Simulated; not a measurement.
Worked example: self-consistent single point of CaNi5 (P1, 6 atoms in the cell) in the unnamed code.

Computed with PBEsol, default PAW files made with PBE (plane waves; the unnamed code).

The change in words: atoms moved at random. Reference geometry:
```
CELL_PARAMETERS angstrom
      4.87494     0.00000     0.00000
     -2.43747     4.22182     0.00000
      0.00000     0.00000     3.89507
ATOMIC_POSITIONS crystal
  Ca 0.00000 0.00000 0.00000
  Ni 0.50000 0.00000 0.50000
  Ni 0.50000 0.50000 0.50000
  Ni 0.00000 0.50000 0.50000
  Ni 0.33333 0.66667 0.00000
  Ni 0.66667 0.33333 0.00000
```
Moments meant for the start (each program seeds them in its own way; μB, in the order of the atoms Ca Ni Ni Ni Ni Ni): 0.0 2.0 2.0 2.0 2.0 2.0.

Reference input (self-consistent single point, DFT, PBEsol, plane waves, default PAW files made with PBE): basis.ecutwfc = 420 eV; kpoints.mp_grid.grid = 5 5 6; hamiltonian.xc = pbesol; hamiltonian.pseudopotentials = {kind: paw} (the program's default PAW files); magnetization.spin_polarized = true; scf.occupations.method = fermi_dirac; scf.occupations.width = 0.1 eV. This run's input differs from it in these lines:

Unnamed-code input:
```diff
@@ -7,8 +7,8 @@
   atoms:
-    - { symbol: Ca, position: [0.000000, 0.000000, 0.000000] }
-    - { symbol: Ni, position: [0.500000, 0.000000, 0.500000], spin: 2.0 }
-    - { symbol: Ni, position: [0.500000, 0.500000, 0.500000], spin: 2.0 }
-    - { symbol: Ni, position: [0.000000, 0.500000, 0.500000], spin: 2.0 }
-    - { symbol: Ni, position: [0.333333, 0.666667, 0.000000], spin: 2.0 }
-    - { symbol: Ni, position: [0.666667, 0.333333, 0.000000], spin: 2.0 }
+    - { symbol: Ca, position: [0.010121, 0.001789, 0.011964] }
+    - { symbol: Ni, position: [0.499018, -0.003025, 0.491521], spin: 2.0 }
+    - { symbol: Ni, position: [0.494951, 0.497937, 0.496515], spin: 2.0 }
+    - { symbol: Ni, position: [-0.007231, 0.496267, 0.513668], spin: 2.0 }
+    - { symbol: Ni, position: [0.349797, 0.675946, -0.009156], spin: 2.0 }
+    - { symbol: Ni, position: [0.653344, 0.331086, -0.004512], spin: 2.0 }
 basis:
```

Output (repeated stretches shortened):

```
SCF iter   1: F=—  HF=-30821.465439 eV  |F-HF|=—  |Δ(HF+E_count)|=         —  Δρ=2.00e-1 (↑2.00e-1 ↓4.73e-2)  dr2=2.03e1  dr2_m=9.19e0  M=4.301 μB ∫|m|=5.004 μB  β_m=0.30  ethr=3.10e-3  ⟨swp⟩=7.6  Hψ=43833  notcnv=0  defer=126
Mixer restart at iter 1: flushing history
all-band conjugate gradients solve this SCF's bands
preconditioner: auto → Kerker (q_TF=auto, 2.831 Å⁻¹)
   [... lines left out ...]
SCF iter  18: F=—  HF=-30819.162952 eV  |F-HF|=—  |Δ(HF+E_count)|=   7.75e-9  Δρ=9.51e-6 (↑4.87e-6 ↓9.51e-6)  dr2=1.36e-7  dr2_m=4.41e-9  M=1.789 μB ∫|m|=2.129 μB  β_m=0.54  ethr=5.30e-11  ⟨swp⟩=2.0  Hψ=13487  notcnv=0  defer=903
SCF iter  19: F=-30819.162952 eV  HF=-30819.162952 eV  |F-HF|=2.19e-8  |Δ(HF+E_count)|=   5.94e-9  Δρ=4.14e-6 (↑2.04e-6 ↓4.14e-6)  dr2=2.42e-8  dr2_m=1.26e-9  M=1.789 μB ∫|m|=2.129 μB  ethr=5.30e-11  ⟨swp⟩=7.9  Hψ=43308  notcnv=0
SCF 1 converged in 19 iterations: F = -30819.162952 eV  dr2 = 2.42e-8
Magnetization: 1.7893 μB (50.8947 up, 49.1053 down)
Absolute magnetization: 2.1308 μB (∫|ρ↑−ρ↓|, with the PAW one-centre terms)
Spin contamination: 0.0279 ħ² per cell (⟨S²⟩ above its minimum at these occupations)
Per-site moments (μB) at R_I (Å): [(-0.021053736709803924, 1.1205931801103857), (0.4012326692535517, 0.9781184413560506), (0.396602657793736, 0.9739866876860698), (0.42665355552139794, 0.9740627961476211), (0.364472602808651, 0.9739866876860698), [...]
Free energy (F): -30819.162952 eV
Internal energy: -30818.895250 eV  (E = F + TS)
E sigma→0 (E₀):  -30819.029101 eV
Entropy (-TS):   -0.267702 eV (-44.617 meV/atom)
Fermi energy:    14.553696 eV
--- Forces (eV/Å), atoms counted from 1 ---
  atom   1  Ca    -0.34096895    -0.03467995    -0.07317919
   [... lines left out ...]
  atom   6  Ni     0.29627169     0.01372619     0.17488173
--- Stress (GPa, compression-positive) ---
       -1.396787       0.574148      -0.167361
        0.574148      -1.976450      -0.027423
       -0.167361      -0.027423      -1.982843
  P = ⅓ Tr σ = -1.7854 GPa (-17.854 kbar)
  The stress holds the Pulay correction. Without it, at fixed plane waves, as pw.x and ABINIT print it: P = -1.8212 GPa
```

The run converged in 19 iterations. Against the reference run the free energy goes up by 9.5 meV/atom, the pressure goes from -2.18 to -1.79 GPa, the largest force goes from 0.000 to 0.562 eV/Å and the size of the net moment moves little (0.29 to 0.30 μB/atom).

The starting cell comes from a database of computed structures (which also holds hypothetical and non-ambient phases and stackings), without a prior relaxation at this level. For this run, on top of that: atoms moved at random. The moments shrank to a small part of their start, a low-spin state that need not be the lowest. The unnamed code's pressure includes its estimate of the finite-basis (Pulay) stress.

Cost on one core of a shared machine: roughly 2 min.
